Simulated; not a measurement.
AlN (Fm-3m, No. 225, 2 atoms in the cell; start mp-1330; high-pressure phase), treated with PBEsol (plane waves, PAW).

Numerical settings: plane-wave cutoff 500 eV, 16×16×16 k mesh, gaussian smearing 0.02 eV, scalar-relativistic PAW data made under PBE.

Cell (relaxed at this level):

```yaml
crystal:
  lattice:
    - [0.00000, 2.02266, 2.02266]
    - [2.02266, 0.00000, 2.02266]
    - [2.02266, 2.02266, 0.00000]
  atoms:
    - { symbol: Al, position: [0.50000, 0.50000, 0.50000] }
    - { symbol: N, position: [0.00000, 0.00000, 0.00000] }
```

Question: Give the computed band gap.

Answer: 
* **band gap**: 4.55 eV (on the SCF k mesh)

Note: the relaxation could not lower the start's symmetry, so the cell can be a saddle point above a distorted one.

Computed values are for the static lattice.

Computing time: about 14 core-seconds (a rough figure).

A start named mp-… is a Materials Project structure, which need not be a measured phase.
